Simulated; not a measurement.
What strain tensor (xx, yy, zz, yz, xz, xy) = (+0.94, −1.08, −0.70, −0.30, −0.04, +0.50) % does to B

Consider B in a hypothetical α-gallium-type cell relaxed at zero pressure, not boron's ordinary icosahedral, semiconducting phase (space group Cmce, No. 64; a = 2.925 Å, b = 5.306 Å, c = 3.249 Å). Axes: x, y, z lie along a, b, c of the conventional cell.

Now apply this change: strain tensor (xx, yy, zz, yz, xz, xy) = (+0.94, −1.08, −0.70, −0.30, −0.04, +0.50) %, atoms relaxed at fixed cell.

The values are results of PBEsol, spin-orbit coupling left out, not measurements. k-mesh 13×13×10 (Γ-centred); smearing 0.05 eV (Fermi–Dirac).

The volume per atom shrinks by 0.05 Å³ (6.30 Å³ → 6.25 Å³) and the space group becomes P-1 (No. 2) (base: Cmce (No. 64)). The shortest interatomic distance falls by 0.029 bohr to 3.293 bohr and the energy grows by 3.4 meV/atom. The pressure goes from zero to 2.5 GPa and the band gap stays zero. The largest internal atomic displacement comes out as 0.006 Å and the stress (xx, yy, zz, yz, xz, xy; compression positive) amounts to (-3.4, 7.3, 3.7, 1.6, 0.3, -2.4) GPa (rough).

For a metal this mesh is rough: anisotropic stresses are uncertain by several tenths of a GPa, and small strain energies follow. Relaxations can't break the symmetry they start with, and stability was not tested.
